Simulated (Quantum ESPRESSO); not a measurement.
**Input and output of a self-consistent single point for Hf3N4 (I-43d, 14 atoms in the cell) (Quantum ESPRESSO)**

Computed with PBE, GBRV 1.5 ultrasoft (PBE) pseudopotentials (plane waves; Quantum ESPRESSO).

Input:

```fortran
&control
  calculation = 'scf'
  prefix = 'scf'
  outdir = './out'
  pseudo_dir = './'
  verbosity = 'high'
  tprnfor = .true.
  tstress = .true.
/
&system
  ibrav = 0
  nat = 14
  ntyp = 2
  ecutwfc = 40
  ecutrho = 320
  occupations = 'smearing'
  smearing = 'gauss'
  degauss = 0.00147
/
&electrons
  conv_thr = 1.0d-10
  mixing_beta = 0.7
/
ATOMIC_SPECIES
Hf   178.4900  hf_pbe_v1.uspp.F.UPF
N     14.0070  n_pbe_v1.2.uspp.F.UPF
ATOMIC_POSITIONS bohr
Hf   -3.15339071    4.73008606    6.30678142
Hf    1.57669535    6.30678142    3.15339071
Hf    3.15339071    1.57669535    6.30678142
Hf    4.73008606    6.30678142   -3.15339071
Hf    6.30678142   -3.15339071    4.73008606
Hf    6.30678142    3.15339071    1.57669535
N     0.84296440    7.14974582   -0.84296440
N     3.99635511    2.31042630   -2.31042630
N     5.46381701    5.46381701    5.46381701
N     2.31042630   -2.31042630    3.99635511
N     7.14974582   -0.84296440    0.84296440
N    -2.31042630    3.99635511    2.31042630
N    -0.84296440    0.84296440    7.14974582
N     2.31042630    2.31042630    2.31042630
K_POINTS automatic
3 3 3  1 1 1
CELL_PARAMETERS bohr
  -6.30678142     6.30678142     6.30678142
   6.30678142    -6.30678142     6.30678142
   6.30678142     6.30678142    -6.30678142
```

The program printed (abridged):

```
     Message from routine setup:
     using ibrav=0 with symmetry is DISCOURAGED, use correct ibrav instead
     G-vector sticks info
     --------------------
     sticks:   dense  smooth     PW     G-vecs:    dense   smooth      PW
     Sum        2861    1423    467                96987    34221    6363

     bravais-lattice index     =            0
     lattice parameter (alat)  =      10.9237  a.u.
     unit-cell volume          =    1003.4213 (a.u.)^3
     number of atoms/cell      =           14
     number of atomic types    =            2
     number of electrons       =       112.00
     number of Kohn-Sham states=           67
     kinetic-energy cutoff     =      40.0000  Ry
     charge density cutoff     =     320.0000  Ry
     scf convergence threshold =      1.0E-10
     mixing beta               =       0.7000
     number of iterations used =            8  plain     mixing
     Exchange-correlation= SLA  PW   PBE  PBE
                           (   1   4   3   4   0   0   0)

     crystal axes: (cart. coord. in units of alat)
               a(1) = (  -0.577350   0.577350   0.577350 )
               a(2) = (   0.577350  -0.577350   0.577350 )
               a(3) = (   0.577350   0.577350  -0.577350 )

     reciprocal axes: (cart. coord. in units 2 pi/alat)
               b(1) = (  0.000000  0.866025  0.866025 )
               b(2) = (  0.866025  0.000000  0.866025 )
               b(3) = (  0.866025  0.866025  0.000000 )

     ./hf_pbe_v1.uspp.F.UPF
     Pseudo is Ultrasoft + core correction, Zval = 12.0
     Using radial grid of  921 points,  8 beta functions with:
     Q(r) pseudized with  6 coefficients,  rinner =    1.200   1.200   1.200
                                                       1.200   1.200   1.200
                                                       1.200

     ./n_pbe_v1.2.uspp.F.UPF
     Pseudo is Ultrasoft + core correction, Zval =  5.0
   [... lines left out ...]
         8        N      tau(   8) = (  0.0000000  0.1336600  0.5000000  )
         9        N      tau(   9) = (  0.8663400  0.8663400  0.8663400  )
        10        N      tau(  10) = (  0.1336600  0.5000000  0.0000000  )
        11        N      tau(  11) = (  0.0000000  0.6336600  0.5000000  )
        12        N      tau(  12) = (  0.5000000  0.0000000  0.1336600  )
        13        N      tau(  13) = (  0.6336600  0.5000000  0.0000000  )
        14        N      tau(  14) = (  0.3663400  0.3663400  0.3663400  )

     number of k points=     4  Gaussian smearing, width (Ry)=  0.0015
                       cart. coord. in units 2pi/alat
        k(    1) = (   0.2886751   0.2886751   0.2886751), wk =   0.5925926
        k(    2) = (  -0.0000000  -0.0000000   0.2886751), wk =   0.4444444
        k(    3) = (  -0.8660254  -0.2886751  -0.2886751), wk =   0.8888889
        k(    4) = (  -0.8660254  -0.8660254  -0.8660254), wk =   0.0740741

     Dense  grid:    96987 G-vectors     FFT dimensions: (  64,  64,  64)

     Smooth grid:    34221 G-vectors     FFT dimensions: (  48,  48,  48)

     Initial potential from superposition of free atoms

     starting charge      99.9999, renormalised to     112.0000

     negative rho (up, down):  7.013E-01 0.000E+00
     Self-consistent Calculation

     iteration #  1     ecut=    40.00 Ry     beta= 0.70
     Davidson diagonalization with overlap

---- Real-time Memory Report at c_bands before calling an iterative solver
           645 MiB given to the printing process from OS
           101 MiB allocation reported by mallinfo(arena+hblkhd)
------------------
     ethr =  1.00E-02,  avg # of iterations =  2.0

     negative rho (up, down):  6.367E-01 0.000E+00

     total energy              =   -1112.10871685 Ry
     estimated scf accuracy    <      11.13037117 Ry

     iteration #  2     ecut=    40.00 Ry     beta= 0.70
     Davidson diagonalization with overlap

---- Real-time Memory Report at c_bands before calling an iterative solver
           695 MiB given to the printing process from OS
           114 MiB allocation reported by mallinfo(arena+hblkhd)
------------------
     ethr =  9.94E-03,  avg # of iterations =  3.5

     negative rho (up, down):  6.404E-01 0.000E+00

     total energy              =   -1113.59274451 Ry
   [... lines left out ...]
     estimated scf accuracy    <       0.06824968 Ry

   [... 10 blocks of this kind left out ...]

     iteration # 14     ecut=    40.00 Ry     beta= 0.70
     Davidson diagonalization with overlap

---- Real-time Memory Report at c_bands before calling an iterative solver
           714 MiB given to the printing process from OS
           123 MiB allocation reported by mallinfo(arena+hblkhd)
------------------
     ethr =  6.17E-13,  avg # of iterations =  2.0

     negative rho (up, down):  6.647E-01 0.000E+00

     total energy              =   -1116.52241684 Ry
     estimated scf accuracy    <          1.2E-09 Ry

     iteration # 15     ecut=    40.00 Ry     beta= 0.70
     Davidson diagonalization with overlap

---- Real-time Memory Report at c_bands before calling an iterative solver
           714 MiB given to the printing process from OS
           123 MiB allocation reported by mallinfo(arena+hblkhd)
------------------
     ethr =  6.17E-13,  avg # of iterations =  2.8

     negative rho (up, down):  6.647E-01 0.000E+00
     End of self-consistent calculation

          k = 0.2887 0.2887 0.2887 (  4309 PWs)   bands (ev):

   -44.6017 -44.5764 -44.5739 -44.5739 -44.5441 -44.5441 -13.7573 -13.7573
   -13.7266 -13.6579 -13.5259 -13.5123 -13.5123 -13.3951 -13.3951 -13.3785
   -13.1663 -13.1663 -13.1461 -13.0968 -13.0968 -13.0468 -13.0468 -13.0421
     1.8937   2.8178   3.2761   3.2761   3.4356   3.6061   3.6133   3.6133
    10.8902  10.8902  11.3672  12.0274  12.0274  12.4260  12.4260  12.5280
    12.5666  13.1018  13.1018  13.7131  13.9115  13.9873  13.9873  14.3981
    14.3981  14.5178  14.9357  14.9357  14.9725  15.1924  16.0027  16.0027
    19.2857  19.2857  19.6020  19.6020  19.8741  20.5948  20.5948  21.3518
    21.7461  21.8759  21.9608

     occupation numbers
     1.0000   1.0000   1.0000   1.0000   1.0000   1.0000   1.0000   1.0000
     1.0000   1.0000   1.0000   1.0000   1.0000   1.0000   1.0000   1.0000
     1.0000   1.0000   1.0000   1.0000   1.0000   1.0000   1.0000   1.0000
     1.0000   1.0000   1.0000   1.0000   1.0000   1.0000   1.0000   1.0000
     1.0000   1.0000   1.0000   1.0000   1.0000   1.0000   1.0000   1.0000
     1.0000   1.0000   1.0000   1.0000   1.0000   1.0000   1.0000   1.0000
     1.0000   1.0000   1.0000   1.0000   1.0000   1.0000   1.0000   1.0000
     0.0000   0.0000   0.0000   0.0000   0.0000   0.0000   0.0000   0.0000
     0.0000   0.0000   0.0000

          k =-0.0000-0.0000 0.2887 (  4269 PWs)   bands (ev):

   -44.6162 -44.5700 -44.5671 -44.5671 -44.5490 -44.5445 -13.7840 -13.7840
   -13.7364 -13.6835 -13.5849 -13.5564 -13.5564 -13.3847 -13.2756 -13.2641
   -13.2641 -13.1456 -13.0989 -13.0989 -13.0924 -13.0495 -13.0249 -13.0249
     1.1991   2.5687   3.5410   3.5794   3.5794   3.7334   3.9814   3.9814
    10.0176  10.9900  11.0273  11.0273  11.2059  11.9757  12.2174  12.3252
    12.9289  13.3119  13.3119  13.8714  14.0768  14.0768  14.1739  14.7877
    14.7877  14.8756  15.1367  15.4842  15.4898  15.4898  16.6621  16.6621
    18.5440  18.8807  19.0821  19.0821  19.5341  20.4482  20.7565  20.7565
    21.7893  22.1242  22.1243

     occupation numbers
   [... lines left out ...]
     the Fermi energy is    18.1280 ev
!    total energy              =   -1116.52241684 Ry
   [... lines left out ...]
     atom    3 type  1   force =     0.00000000    0.00000000    0.00000000
     atom    4 type  1   force =    -0.00000000   -0.00000000   -0.00000000
     atom    5 type  1   force =    -0.00000000    0.00000000    0.00000000
     atom    6 type  1   force =    -0.00000000   -0.00000000    0.00000000
     atom    7 type  2   force =     0.00262863    0.00262863   -0.00262863
     atom    8 type  2   force =     0.00262863   -0.00262863    0.00262863
     atom    9 type  2   force =    -0.00262863   -0.00262863   -0.00262863
     atom   10 type  2   force =    -0.00262863    0.00262863    0.00262863
     atom   11 type  2   force =     0.00262863   -0.00262863    0.00262863
     atom   12 type  2   force =     0.00262863    0.00262863   -0.00262863
     atom   13 type  2   force =    -0.00262863    0.00262863    0.00262863
     atom   14 type  2   force =    -0.00262863   -0.00262863   -0.00262863

     Total force =     0.012878     Total SCF correction =     0.000000

     negative rho (up, down):  6.647E-01 0.000E+00
          total   stress  (Ry/bohr**3)                   (kbar)     P=       56.41
   0.00038350   0.00000000   0.00000000           56.41        0.00        0.00
   0.00000000   0.00038350   0.00000000            0.00       56.41        0.00
   0.00000000   0.00000000   0.00038350            0.00        0.00       56.41

   JOB DONE.
```

The run converged in 15 iterations.

The starting cell comes from a database of computed structures (which also holds hypothetical and non-ambient phases and stackings), without a prior relaxation at this level. Its lattice was rescaled by a random factor within 2.5 % of one. With a pressure of about 6 GPa the cell is away from its equilibrium volume at this level.

Cost on one core of a shared machine: roughly 2 min.
